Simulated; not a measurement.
A structure of TaS2 on TaS2 (TaS2 trigonal-prismatic (1H); facing S atop S, which symmetry holds and which is mostly a maximum against sliding) off equilibrium:

```
CELL_PARAMETERS angstrom
      3.31285     0.00000     0.00000
     -1.65642     2.86901     0.00000
      0.00000     0.00000    27.38000
ATOMIC_POSITIONS crystal
  S  0.66667 0.33333 0.32871
  Ta 0.33333 0.66667 0.38605
  S  0.66667 0.33333 0.44339
  S  0.66667 0.33333 0.55661
  Ta 0.33333 0.66667 0.61395
  S  0.66667 0.33333 0.67129
```

All values below come from PBE (plane waves to 420 eV, PAW). No spin–orbit coupling; the runs are not spin-polarised. Its k-point mesh 15×15×1, Fermi–Dirac width 0.05 eV. A dipole correction is on.

Problem. What forces act on the atoms (eV/Å, in the order given)?

Solution. 
```
atom     Fx     Fy      Fz
----  -----  -----  ------
S1    0.000  0.000  -0.138
Ta2   0.000  0.000   0.145
S3    0.000  0.000  -0.382
S4    0.000  0.000   0.382
Ta5   0.000  0.000  -0.145
S6    0.000  0.000   0.138
```
